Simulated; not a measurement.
Defect: interstitial Cu in tetragonal SrTiO3, charge state +1. These are PBE, PAW (plane waves to 420 eV) values and carry that method's errors.

Settings: 160 host sites, the relaxed PBE lattice, one k-point at (0.250, 0.250, 0.250), smearing 0.01 eV, spin-restricted, no image-charge correction. Energies are static. The charge state is imposed; whether it is stable for some Fermi level was not computed. Sites that were not tried may lie lower.

The step: Cu moves alone to another site; the atom moves 1.14 Å along (-0.14, -0.14, 0.00) of the unit cell; the moving atom starts with neighbours 2 O at 1.90, O at 1.91 Å and ends with 2 O at 1.90, O at 1.91 Å. On the band's own sampling the forward barrier is 0.13 eV. Harmonic modes of the moving Cu atom alone, all others held, come from finite differences of 0.015 Å. The check of the saddle point's order was inconclusive, and it lies on a symmetry element of the cell, where a band can be held.

### Question
Which three frequencies does the atom have at the start and at the saddle point?

### Answer
start 5.7, 6.0, 8.2 THz; saddle point 0.7i, 6.1 and 8.6 THz.

### Question
What attempt frequency and zero-point change of the barrier follow from these modes alone, and what classical rate at 1000 K?

### Answer
ν = (5.7 × 6.0 × 8.2) / (6.1 × 8.6) ≈ 5.3 THz. The zero-point energy changes the barrier by h/2 × (14.7 − 19.9) THz = -0.011 eV. The classical rate is ν exp(−0.13/0.0862) ≈ 1e12 s⁻¹. One atom's modes give a rough prefactor, not that of the whole cell.
